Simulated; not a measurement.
Worked example: relaxation of the atoms of TlCl (P4mm, 2 atoms in the cell).

Method of the run: LDA (PW92), default PAW files made with PBE (plane waves).

The change in words: one atom moved by 0.15 angstrom; relax: default → atoms; relax.f_tol: default → 0.1 eV/Å. Reference geometry:
```yaml
crystal:
  lattice:
    - [3.82848, 0.00000, 0.00000]
    - [0.00000, 3.82848, 0.00000]
    - [0.00000, 0.00000, 3.82848]
  atoms:
    - { symbol: Tl, position: [0.00000, 0.00000, 0.00000] }
    - { symbol: Cl, position: [0.50000, 0.50000, 0.50000] }
```

Reference input (self-consistent single point, DFT, LDA (PW92), plane waves, default PAW files made with PBE): basis.ecutwfc = 420 eV; kpoints.mp_grid.grid = 7 7 7; hamiltonian.xc = lda; hamiltonian.pseudopotentials = {kind: paw} (the program's default PAW files); scf.occupations.method = fermi_dirac; scf.occupations.width = 0.05 eV. This run's input differs from it in these lines:

```diff
@@ -6,3 +6,3 @@
   atoms:
-    - { symbol: Tl, position: [0.00000000, 0.00000000, 0.00000000] }
+    - { symbol: Tl, position: [0.00000000, 0.00000000, 0.03918000] }
     - { symbol: Cl, position: [0.50000000, 0.50000000, 0.50000000] }
@@ -17,2 +17,4 @@
   occupations: { method: fermi_dirac, width: 0.05 eV }
+relax:
+  f_tol: 0.1
 output:
```

Output (repeated stretches shortened):

```
   [... SCF lines of the steps left out ...]
relax step   1: F+E_penalty+E_count = -12192.39423182 eV  Δ(F+E_penalty+E_count) = +0.000e0 eV  max|allowed force component| = 7.929e-3 eV/Å  Δτ_max = 0.0000 Å  (6 SCF iters, dr2 threshold 1.00e-4 eV, accepted)
relax step   2: F+E_penalty+E_count = -12192.39423182 eV  Δ(F+E_penalty+E_count) = -3.249e-9 eV  max|allowed force component| = 7.917e-3 eV/Å  Δτ_max = 0.0000 Å  (2 SCF iters, accepted)
relax step   3: F+E_penalty+E_count = -12192.39425878 eV  Δ(F+E_penalty+E_count) = -2.696e-5 eV  max|allowed force component| = 7.796e-3 eV/Å  Δτ_max = 0.0017 Å  (3 SCF iters, accepted)
relax step   4: F+E_penalty+E_count = -12192.39142178 eV  Δ(F+E_penalty+E_count) = +2.837e-3 eV  max|allowed force component| = 5.258e-2 eV/Å  Δτ_max = 0.1101 Å  (6 SCF iters, rejected (line search))
relax step   5: F+E_penalty+E_count = -12192.39446301 eV  Δ(F+E_penalty+E_count) = -2.042e-4 eV  max|allowed force component| = 5.995e-3 eV/Å  Δτ_max = 0.0146 Å  (6 SCF iters, accepted)
relax step   6: F+E_penalty+E_count = -12192.39432071 eV  Δ(F+E_penalty+E_count) = +1.423e-4 eV  max|allowed force component| = 1.242e-2 eV/Å  Δτ_max = 0.0480 Å  (5 SCF iters, accepted)
the relaxation is at rest under the 8 symmetry operations that the run kept from its start: a minimum is not shown …
Stability not checked: this state was not tested for a lower state beside it, because too few of the mixer's solves of this state at the end of the SCF gave a …
Free energy (F): -12192.394321 eV
Internal energy: -12192.394321 eV  (E = F + TS)
E sigma→0 (E₀):  -12192.394321 eV
Fermi energy:    5.961754 eV
--- Forces (eV/Å), atoms counted from 1 ---
  atom   1  Tl     0.00000000     0.00000000    -0.01246229
  atom   2  Cl    -0.00000000     0.00000000     0.01238027
   [... lines left out ...]
--- Relaxed structure (6 steps of the walk, 5 accepted, 0 SCFs on fresh bases) ---
  F+E_penalty+E_count = -12192.39432071 eV   max|allowed force component| = 1.242e-2 eV/Å
  atoms:
    - { symbol: Tl, position: [-1.709202584997034e-33, 0.0, 0.05597791976913557] }
    - { symbol: Cl, position: [0.5000000000000001, 0.5000000000000001, 0.4832020802308645] }
```

The run converged.  The full log also holds: “iter 5 did not close the SCF: its close was put off for the readings that it lacked (scf_convergence_deferred on its scf_iter line)”.

Summary of the result:
```
Quantity                                                  Result
------------------------------------------------  --------------
Free energy E − TS (on the zero of these files)   -12192.3943 eV
Top of the valence band (on the code's own zero)         4.78 eV
Gap on the k-point mesh                                  2.33 eV
Pressure                                               -2.60 GPa
Largest force (vector length)                         0.012 eV/Å
Relaxation steps                                               6
```

The starting cell has typed, rounded lattice constants, without a prior relaxation at this level. Its lattice was rescaled by up to half a per cent. For this run, on top of that: one atom moved by 0.15 angstrom. Spin-orbit coupling is off. The relaxation keeps the symmetry of its start, so its end need not be a minimum. The program's pressure includes its estimate of the finite-basis (Pulay) stress.

Keys are those of the program.
